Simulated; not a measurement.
(InP)2/(AlAs)6 wurtzite (11-20) superlattice on AlAs (InP and AlAs held in this type, which need not be the stable form)

A (11-20) superlattice of 2 layers of InP and 6 of AlAs (both in the wurtzite type), in-plane lattice that of AlAs; the cell holds In4P4Al12As12 (InP and AlAs held in this type, which need not be the stable form).

Level of theory: PBE (plane waves to 420 eV, PAW). No spin–orbit coupling; PBE gaps are too small against experiment. Its k-point mesh 4×4×2, Fermi–Dirac width 0.01 eV.

The period is 16.42 Å, the in-plane lattice vector is 7.000 Å and the strain of bulk InP held on this lattice, in plane and along the normal is -3.92 and -3.75 %, then +3.28 %. The PBE gap of the superlattice over the mesh and listed points off it is 1.44 eV.

```
CELL_PARAMETERS angstrom
      6.99971     0.00000     0.00000
      0.00000     6.64291     0.00000
      0.00000     0.00000    16.41971
ATOMIC_POSITIONS crystal
  In 0.99534 0.01159 0.00080
  P  0.01819 0.39466 0.99642
  In 0.67132 0.51159 0.00080
  P  0.64847 0.89466 0.99642
  In 0.49534 0.01159 0.13040
  P  0.51819 0.39466 0.13478
  In 0.17132 0.51159 0.13040
  P  0.14847 0.89466 0.13478
  Al 0.00070 0.99716 0.25772
  As 0.99523 0.36853 0.26100
  Al 0.66597 0.49716 0.25772
  As 0.67144 0.86853 0.26100
  Al 0.50115 0.99621 0.38207
  As 0.49784 0.37006 0.38019
  Al 0.16552 0.49621 0.38207
  As 0.16883 0.87006 0.38019
  Al 0.00105 0.99566 0.50328
  As 0.99877 0.37013 0.50488
  Al 0.66561 0.49566 0.50328
  As 0.66790 0.87013 0.50488
  Al 0.50105 0.99566 0.62791
  As 0.49877 0.37013 0.62631
  Al 0.16561 0.49566 0.62791
  As 0.16790 0.87013 0.62631
  Al 0.00115 0.99621 0.74912
  As 0.99784 0.37006 0.75101
  Al 0.66552 0.49621 0.74912
  As 0.66883 0.87006 0.75101
  Al 0.50070 0.99716 0.87347
  As 0.49523 0.36853 0.87019
  Al 0.16597 0.49716 0.87347
  As 0.17144 0.86853 0.87019
```
